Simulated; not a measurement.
## (MgO)5/(ScN)5 rock salt (001) superlattice on ScN

A (001) superlattice of 5 layers of MgO and 5 of ScN (both in the rock salt type), in-plane lattice that of ScN; the cell holds Mg5O5Sc5N5.

Calculation: PBE (plane waves to 420 eV, PAW). No spin–orbit coupling; PBE gaps are too small against experiment. Its k-point mesh 10×10×2, Fermi–Dirac width 0.01 eV.

- period: 21.59 Å
- in-plane lattice vector: 3.190 Å
- PBE gap of the superlattice over the mesh and listed points off it: 0.20 eV

```yaml
crystal:
  lattice:
    - [3.19008, 0.00000, 0.00000]
    - [0.00000, 3.19008, 0.00000]
    - [0.00000, 0.00000, 21.58728]
  atoms:
    - { symbol: Mg, position: [0.00000, 0.00000, 0.99850] }
    - { symbol: O, position: [0.50000, 0.50000, 0.99945] }
    - { symbol: Mg, position: [0.50000, 0.50000, 0.09432] }
    - { symbol: O, position: [0.00000, 0.00000, 0.09406] }
    - { symbol: Mg, position: [0.00000, 0.00000, 0.18930] }
    - { symbol: O, position: [0.50000, 0.50000, 0.18930] }
    - { symbol: Mg, position: [0.50000, 0.50000, 0.28428] }
    - { symbol: O, position: [0.00000, 0.00000, 0.28454] }
    - { symbol: Mg, position: [0.00000, 0.00000, 0.38011] }
    - { symbol: O, position: [0.50000, 0.50000, 0.37915] }
    - { symbol: Sc, position: [0.50000, 0.50000, 0.48096] }
    - { symbol: N, position: [0.00000, 0.00000, 0.48097] }
    - { symbol: Sc, position: [0.00000, 0.00000, 0.58476] }
    - { symbol: N, position: [0.50000, 0.50000, 0.58474] }
    - { symbol: Sc, position: [0.50000, 0.50000, 0.68930] }
    - { symbol: N, position: [0.00000, 0.00000, 0.68930] }
    - { symbol: Sc, position: [0.00000, 0.00000, 0.79384] }
    - { symbol: N, position: [0.50000, 0.50000, 0.79386] }
    - { symbol: Sc, position: [0.50000, 0.50000, 0.89765] }
    - { symbol: N, position: [0.00000, 0.00000, 0.89763] }
```
